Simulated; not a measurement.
BaSnO3 under load (space group P4/mmm), PBEsol with spin-orbit coupling, rigid bands. Condition of this run: biaxial stress xx = yy = 2 GPa (compression positive) (the target of the relaxation). Band gap 0.96 eV, N_c = 1.82e18 cm⁻³ and N_v = 2.67e20 cm⁻³ at 300 K, conductivity masses along y (a = (4.10, 0.00, 0.00) Å; b = (0.00, 4.10, 0.00) Å; c = (0.00, 0.00, 4.14) Å) of 0.177 mₑ (electrons) and 1.73 mₑ (holes). Take k_BT = 0.02585 eV.

Q: What thermal injection velocity √(2k_BT/πm) limits a ballistic channel along the direction named?

A: 1.28e7 cm/s for electrons and 4.09e6 cm/s for holes, a ratio of √(m_h/m_e) = 3.13, for dilute carriers.

Q: Find the intrinsic carrier density and the intrinsic Fermi level.

A: n_i = √(N_c N_v) exp(−E_g/2k_BT) = 2.20e19 × exp(−18.57) = 1.9e11 cm⁻³. The level lies (k_BT/2) ln(N_v/N_c) = 64 meV from mid-gap (positive towards the conduction band). Each 0.1 eV added to the gap lowers n_i by a factor of 6.9.

Q: A film of it is 8 nm thick, with its normal along the direction named. Estimate the confinement energies in an infinite well.

A: ħ²π²/(2m t²) = 0.376 eV·nm²/(m/mₑ × t²) gives 33.2 meV for electrons and 3.40 meV for holes, so the gap would widen to about 1.00 eV. Finite barriers and nonparabolic bands lower this, and with several valleys or bands the heaviest mass along the normal sets the lowest level, not this average.

Rigid bands with the computed gap; masses take one relaxation time for all states.
